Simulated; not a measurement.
Consider BP in the zinc blende structure (space group F-43m, No. 216; a = 4.520 Å).

The other end (x = 1) is LiP in the zinc blende structure (space group F-43m, No. 216; a hypothetical phase, not in the database extracts checked): 20.18 Å³/atom, gap zero; this end may not be an ambient phase.

Computed with plane-wave PAW DFT at the PBEsol level (unnamed code 420 eV), without spin-orbit coupling.

Before the change:

| Property | Value |
|---|---|
| Volume per atom | 11.54 Å³ |

It is then changed as follows: a fraction x = 0.25 of the B sites is given to Li, ordered in a cell of 8 atoms (starting symmetry P-4m2) and fully relaxed.

Tabulated Pauling electronegativity and covalent radius: B 2.04, 0.84 Å; Li 0.98, 1.28 Å.

Starting cell:

```yaml
crystal:
  lattice:
    - [0.00000, -2.39307, -2.39307]
    - [0.00000, -2.39307, 2.39307]
    - [-9.57227, 0.00000, 0.00000]
  atoms:
    - { symbol: P, position: [0.50000, 0.00000, 0.62500] }
    - { symbol: P, position: [0.00000, 0.50000, 0.37500] }
    - { symbol: P, position: [0.50000, 0.00000, 0.12500] }
    - { symbol: P, position: [0.00000, 0.50000, 0.87500] }
    - { symbol: B, position: [0.00000, 0.00000, 0.00000] }
    - { symbol: B, position: [0.50000, 0.50000, 0.75000] }
    - { symbol: Li, position: [0.00000, 0.00000, 0.50000] }
    - { symbol: B, position: [0.50000, 0.50000, 0.25000] }
```

Q: Estimate the effect on the mean first-shell distances.

A: The mean first-shell distances is B–P 1.941 Å (end compound 1.957 Å), Li–P 2.535 Å (end compound 2.358 Å).

Q: What does the calculation give for the volume per atom after the change?

A: The volume per atom grows by 1.801 Å³ (11.54 Å³ → 13.35 Å³).

These are small ordered cells, not random alloys; other orderings at the same x differ. Whether these cells are dynamically stable was not tested. The final runs are not spin-polarised. At x(Li) = 0.25 the cell keeps its P-4m2 symmetry and fourfold bonding but is strongly distorted: c stretches from 9.572 to 10.812 Å while a shrinks from 3.384 to 3.142 Å.
